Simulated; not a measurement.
Start of a relaxation of (Ge)13/(AlAs)1 zinc blende (110) superlattice on Ge (the substrate's cell is 0.3 % off cubic on its mesh, so the two in-plane strains differ):

```
CELL_PARAMETERS angstrom
      4.07765     0.00000     0.00000
      0.00000     5.75065     0.00000
      0.00000     0.00000    28.52547
ATOMIC_POSITIONS crystal
  Ge 0.00000 0.00000 0.00000
  Ge 0.50000 0.25000 0.00000
  Ge 0.50000 0.50000 0.07147
  Ge 0.00000 0.75000 0.07147
  Ge 0.00000 0.00000 0.14295
  Ge 0.50000 0.25000 0.14295
  Ge 0.50000 0.50000 0.21442
  Ge 0.00000 0.75000 0.21442
  Ge 0.00000 0.00000 0.28589
  Ge 0.50000 0.25000 0.28589
  Ge 0.50000 0.50000 0.35737
  Ge 0.00000 0.75000 0.35737
  Ge 0.00000 0.00000 0.42884
  Ge 0.50000 0.25000 0.42884
  Ge 0.50000 0.50000 0.50032
  Ge 0.00000 0.75000 0.50032
  Ge 0.00000 0.00000 0.57179
  Ge 0.50000 0.25000 0.57179
  Ge 0.50000 0.50000 0.64326
  Ge 0.00000 0.75000 0.64326
  Ge 0.00000 0.00000 0.71474
  Ge 0.50000 0.25000 0.71474
  Ge 0.50000 0.50000 0.78621
  Ge 0.00000 0.75000 0.78621
  Ge 0.00000 0.00000 0.85769
  Ge 0.50000 0.25000 0.85769
  Al 0.50000 0.50000 0.92884
  As 0.00000 0.75000 0.92884
```

Level of theory: PBE (plane waves to 420 eV, PAW). Scalar-relativistic, without spin–orbit coupling. Its k-point mesh 8×6×1, Fermi–Dirac width 0.01 eV.

Held fixed: cell quantities a, b, angles; free forces relaxed under 0.02 eV/Å.

What does it relax into, and how much energy is released?

The energy falls by 0.044 eV, and the end has space group Pmm2, which the start had and the run cannot lower.

```
CELL_PARAMETERS angstrom
      4.07765     0.00000     0.00000
      0.00000     5.75065     0.00000
      0.00000     0.00000    28.59624
ATOMIC_POSITIONS crystal
  Ge 0.00000 0.00972 0.00198
  Ge 0.50000 0.25934 0.99971
  Ge 0.50000 0.49475 0.07249
  Ge 0.00000 0.74492 0.07167
  Ge 0.00000 0.99742 0.14300
  Ge 0.50000 0.24757 0.14387
  Ge 0.50000 0.49721 0.21503
  Ge 0.00000 0.74747 0.21453
  Ge 0.00000 0.99724 0.28599
  Ge 0.50000 0.24756 0.28627
  Ge 0.50000 0.49718 0.35755
  Ge 0.00000 0.74756 0.35742
  Ge 0.00000 0.99719 0.42884
  Ge 0.50000 0.24756 0.42884
  Ge 0.50000 0.49718 0.50014
  Ge 0.00000 0.74756 0.50027
  Ge 0.00000 0.99724 0.57170
  Ge 0.50000 0.24756 0.57141
  Ge 0.50000 0.49721 0.64266
  Ge 0.00000 0.74747 0.64316
  Ge 0.00000 0.99742 0.71468
  Ge 0.50000 0.24757 0.71382
  Ge 0.50000 0.49475 0.78519
  Ge 0.00000 0.74492 0.78601
  Ge 0.00000 0.00972 0.85571
  Ge 0.50000 0.25934 0.85797
  Al 0.50000 0.51410 0.92884
  As 0.00000 0.76528 0.92884
```
